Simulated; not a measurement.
Consider this model of liquid or glassy (it is in mid-quench) C$_{60}$H$_{16}$. The frame is taken from the quench, at a set temperature of 1575 K (mean kinetic temperature of the ramp that ends there 1917 K), run with the CHGNet potential and a short-range wall. The volume is set by the preparation, not predicted. It is a model cell: composition and starting density were chosen by hand, and all elements were melted together. Levels lie close to the Fermi energy in this frame, and no moments were tried. The stretch lasted under a few ps.

```xyz
76
Lattice="8.6828 0.0000 0.0000 0.0000 8.6828 0.0000 0.0000 0.0000 8.6828" Properties=species:S:1:pos:R:3 pbc="T T T"
C      0.0012     6.6842     1.1197
C      5.8534     4.2702     8.6566
C      6.6458     3.1419     8.2897
C      5.7621     0.6181     0.8048
C      5.9436     8.6062     4.1128
C      8.0387     5.4569     0.5626
C      6.1681     3.7965     5.2137
C      3.0618     2.8671     4.5436
C      0.2583     5.6772     6.1131
C      5.4567     1.3272     4.1361
C      6.9009     0.5182     1.7306
C      4.9175     7.7311     7.8584
C      6.0207     6.6736     0.7136
C      8.5583     3.4550     4.6481
C      3.2554     8.1927     4.1632
C      0.1579     4.0891     0.4390
C      1.1030     0.0460     7.0004
C      3.0415     0.4506     5.1095
C      5.7641     7.4295     5.0052
C      1.5828     2.3382     7.2228
C      8.1723     0.3012     0.6511
C      1.4778     7.2212     2.6795
C      1.9841     2.3716     3.5047
C      2.3343     8.5098     6.2623
C      2.2352     1.6302     2.5248
C      0.1100     7.6951     0.3299
C      5.0489     4.3388     5.1287
C      1.9953     7.3580     4.0127
C      3.8199     4.0997     4.7523
C      6.6047     5.5394     0.4750
C      2.4067     6.4060     2.0291
C      0.7242     1.2273     7.6289
C      6.3743     1.3316     6.2395
C      7.9447     2.8965     0.1293
C      6.8641     8.4932     2.9436
C      1.5778     3.9818     0.5133
C      0.8159     6.1822     7.2030
C      4.4743     1.1967     1.0388
C      0.0321     7.1432     2.6010
C      7.7713     7.4291     3.4564
C      2.3972     5.1315     1.2415
C      4.5126     4.1661     0.0063
C      0.4690     2.8948     3.5549
C      3.7689     7.0154     2.1498
C      3.9545     5.0344     0.9311
C      5.7333     2.0206     7.3271
C      5.7011     7.8951     0.1542
C      6.2841     2.0334     4.9399
C      3.6709     3.3023     7.7872
C      0.4958     7.5819     7.5103
C      3.5872     1.8315     5.5554
C      4.6133     6.2380     1.3056
C      4.4789     2.4614     6.8242
C      7.4829     4.3794     5.0488
C      8.5201     1.5927     8.6229
C      3.8167     8.2982     2.8299
C      7.3578     7.0090     4.7675
C      7.9629     5.7764     5.2895
C      2.2798     3.1761     8.1501
C      3.4397     0.8564     2.3095
H      2.2640     6.5534     4.4157
H      7.5212     1.0382     6.2134
H      7.9460     7.5282     5.4570
H      5.2438     7.7389     6.9047
H      3.8238     1.3607     0.0884
H      1.3968     1.4608     1.7742
H      5.0459     5.2522     5.8879
H      8.5091     2.6187     2.7177
H      3.2280     4.9135     4.3679
H      1.7775     2.6744     6.1243
H      5.1423     1.9779     3.1912
H      3.9047     7.4001     7.7484
H      1.4329     5.7953     7.9449
H      5.0064     6.5682     4.9233
H      4.4950     2.2439     1.3106
H      2.5608     7.1833     6.2915
```

Method: PBE-D3(BJ), scalar-relativistic without spin-orbit coupling (plane waves to 420 eV, PAW). Sampling: one k-point at (1/4, 1/4, 1/4); Fermi-Dirac width 0.1 eV; no spin polarisation. One k-point is coarse where levels lie close to the Fermi energy, as here: forces can move by some tenths of an eV/Å on a denser mesh.

**Question.** What static pressure (without the ions' kinetic part) does the frame have on this sampling and cutoff?

**Answer.** -0.1 kbar

**Question.** Give the DFT forces beside those of the CHGNet potential, and the mean absolute difference of the components.

**Answer.** 
| atom | Fx | Fy | Fz | Fx CHGNet | Fy CHGNet | Fz CHGNet |
|---|---|---|---|---|---|---|
| C1 | -2.94 | -3.34 | 2.18 | -2.40 | -3.83 | 3.53 |
| C2 | 5.30 | 0.45 | 0.11 | 4.38 | 0.54 | 0.09 |
| C3 | -1.92 | -1.55 | -0.18 | -2.18 | -2.16 | -1.26 |
| C4 | 1.45 | -3.62 | 1.42 | 0.89 | -2.50 | 1.64 |
| C5 | -2.91 | -0.11 | -1.88 | -1.92 | 0.35 | -1.37 |
| C6 | 1.84 | -3.18 | 0.96 | 1.46 | -2.44 | 1.19 |
| C7 | 8.60 | -6.50 | -2.03 | 8.19 | -7.29 | -1.96 |
| C8 | 2.74 | -1.29 | 2.20 | 1.27 | -1.28 | 1.62 |
| C9 | 2.78 | -0.76 | 1.37 | 1.96 | 0.08 | 2.49 |
| C10 | 1.03 | 2.13 | -2.46 | 0.40 | 1.10 | -1.53 |
| C11 | 2.21 | -0.93 | -2.69 | 2.12 | -1.40 | -3.10 |
| C12 | -5.50 | -1.70 | -3.37 | -3.90 | -0.54 | -3.44 |
| C13 | -6.47 | 0.51 | 2.99 | -5.51 | 0.92 | 3.28 |
| C14 | -0.97 | 2.04 | -0.85 | -0.54 | 0.87 | -1.87 |
| C15 | -2.38 | 1.01 | -2.01 | -1.78 | 0.04 | -1.36 |
| C16 | -4.46 | 0.32 | 0.34 | -2.16 | 1.01 | -0.03 |
| C17 | 0.71 | -1.95 | -0.57 | 0.64 | -1.38 | -0.18 |
| C18 | 1.06 | 0.95 | 5.27 | 0.51 | 1.24 | 5.05 |
| C19 | 3.36 | 1.37 | -2.58 | 3.56 | 0.14 | -2.03 |
| C20 | -0.57 | 0.67 | -1.65 | -0.34 | 0.55 | -0.36 |
| C21 | -1.50 | 3.22 | 2.12 | -1.83 | 2.54 | 2.24 |
| C22 | -4.43 | -1.39 | 2.59 | -0.54 | -1.26 | 2.63 |
| C23 | -2.90 | 5.79 | 5.96 | -3.24 | 6.47 | 6.54 |
| C24 | -0.92 | -3.93 | -0.94 | 0.14 | -3.45 | -0.82 |
| C25 | 1.45 | -3.84 | -4.78 | 0.63 | -4.39 | -5.98 |
| C26 | -0.69 | 5.39 | -5.35 | -0.24 | 5.42 | -5.77 |
| C27 | -2.81 | 5.91 | 4.14 | -3.76 | 6.72 | 2.89 |
| C28 | 1.27 | 6.12 | -1.27 | -0.47 | 7.16 | -3.05 |
| C29 | -7.54 | -2.75 | -3.79 | -5.23 | -2.33 | -2.56 |
| C30 | 4.90 | -7.18 | -2.38 | 3.59 | -5.71 | -1.94 |
| C31 | 0.94 | -0.68 | -1.11 | 0.17 | -0.80 | -1.37 |
| C32 | 2.52 | 5.27 | -1.86 | 2.45 | 4.47 | -1.75 |
| C33 | 5.19 | 1.02 | 0.35 | 3.72 | 0.93 | -0.77 |
| C34 | 0.99 | 2.74 | -1.35 | 0.22 | 1.53 | -0.68 |
| C35 | -0.03 | -1.95 | 3.07 | -0.52 | -0.80 | 1.42 |
| C36 | 2.16 | 2.70 | 0.72 | 0.47 | 3.30 | 1.10 |
| C37 | -0.30 | 2.55 | -0.70 | -1.23 | 2.00 | -2.57 |
| C38 | -4.52 | 1.85 | -0.39 | -4.32 | 1.88 | 0.47 |
| C39 | 7.79 | -2.71 | -4.83 | 3.49 | -2.62 | -3.18 |
| C40 | -4.72 | 3.43 | -0.86 | -2.09 | 2.15 | -1.28 |
| C41 | 3.16 | -1.39 | -1.45 | 2.78 | -1.42 | -1.53 |
| C42 | -3.65 | -0.57 | -1.48 | -2.60 | -0.79 | -1.33 |
| C43 | 1.96 | 0.23 | 2.86 | 1.94 | 0.37 | 3.05 |
| C44 | 0.37 | -1.77 | -2.61 | -0.44 | -1.59 | -1.74 |
| C45 | -4.17 | 1.06 | -0.19 | -3.26 | 1.74 | 0.88 |
| C46 | 1.67 | 2.05 | -1.36 | 1.93 | 2.25 | -0.57 |
| C47 | 3.52 | 7.19 | 5.12 | 2.66 | 3.65 | 3.08 |
| C48 | -2.19 | 2.52 | 2.72 | -0.77 | 3.50 | 3.20 |
| C49 | 1.96 | 0.46 | 1.19 | 1.22 | 0.26 | 0.84 |
| C50 | -0.59 | -1.42 | 3.53 | 0.03 | -0.88 | 3.38 |
| C51 | 0.06 | 1.05 | -2.51 | 0.18 | 0.34 | -2.33 |
| C52 | 0.61 | 1.20 | 1.66 | 0.96 | 0.46 | 0.85 |
| C53 | -4.06 | -0.25 | 1.70 | -3.38 | -0.77 | 1.55 |
| C54 | 0.57 | -2.49 | -0.20 | 1.23 | -2.06 | -0.77 |
| C55 | -0.97 | -6.05 | 1.75 | -0.94 | -4.13 | 1.29 |
| C56 | -1.23 | 1.33 | 2.08 | -0.63 | 0.16 | 0.36 |
| C57 | -1.54 | -1.87 | 0.87 | -2.70 | -1.01 | 0.77 |
| C58 | -3.51 | -3.23 | -3.02 | -2.06 | -3.82 | -1.60 |
| C59 | -0.10 | 1.24 | -0.09 | 0.24 | 0.22 | -0.87 |
| C60 | 3.10 | -1.65 | -4.01 | 2.89 | -0.93 | -2.71 |
| H61 | 0.73 | -7.48 | 3.76 | 1.19 | -6.96 | 3.71 |
| H62 | -1.98 | -0.39 | 1.24 | -2.45 | 0.08 | 1.00 |
| H63 | 0.63 | 2.84 | 1.58 | 0.40 | 3.12 | 1.22 |
| H64 | 1.87 | 0.98 | -4.27 | 1.64 | 0.35 | -3.31 |
| H65 | 0.95 | -1.11 | 1.29 | 1.04 | -1.19 | 1.41 |
| H66 | 0.97 | -0.07 | 0.53 | 1.03 | 0.12 | 0.80 |
| H67 | 0.18 | -0.62 | -1.66 | 0.09 | -1.35 | -1.39 |
| H68 | 0.10 | 0.16 | -0.32 | 0.28 | -0.17 | -0.10 |
| H69 | -0.06 | 0.96 | 0.00 | 0.16 | 0.63 | -0.03 |
| H70 | -0.48 | -1.13 | 1.92 | -0.92 | -1.14 | 1.87 |
| H71 | 0.44 | -1.91 | 1.51 | 0.48 | -1.97 | 1.53 |
| H72 | -0.83 | -0.75 | 0.69 | -0.72 | -0.19 | 1.19 |
| H73 | 1.49 | -1.27 | 0.80 | 1.08 | -1.18 | 0.82 |
| H74 | 1.04 | 1.72 | 0.29 | 0.80 | 1.98 | -0.37 |
| H75 | 0.85 | 0.80 | 0.06 | 1.05 | 0.82 | 0.02 |
| H76 | -0.71 | 3.52 | 0.07 | -0.44 | 4.22 | -0.15 |
(forces in eV/Å)
Mean absolute difference 0.650 eV/Å against an r.m.s. DFT component of 2.76 eV/Å.
